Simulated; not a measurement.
H on the unreconstructed (100) surface of rock-salt YN (top plane N + Y), one in a 2x2 cell, started at the site 'top Y'

The numbers are results of PBE (plane waves to 420 eV, PAW), not measurements.

Set-up: 33 atoms, 7.2 Å thick at the start under the adsorbate (thin: gaps and levels are the slab's own); mesh 3x3x1; 0.01 eV smearing; dipole correction on; 16 atoms held, the rest relaxed; start symmetry kept, larger cells not searched; spin-polarised, no spin-orbit, no U, no dispersion correction. The slab shows no gap on its mesh.

The adsorption energy against ½ H2(g) is 1.70 eV. The work function of the top face is 5.02 eV and the shift of the top vacuum level against the same slab when clean is 1.68 eV. The energy released by relaxation comes out as 0.16 eV and the height of the binding atom over the top host atoms is 2.341 Å. The magnetic moment of the cell is 0.52 μB. The nearest host atoms of the binding atom is Y at 2.17 Å, N at 3.44 Å, N at 3.44 Å, the host atoms bonded to the adsorbate at the end is Y and the largest move of a host atom comes out as 0.18 Å. The cost comes out as roughly 16 core-minutes.

A negative energy means that adsorption releases energy.
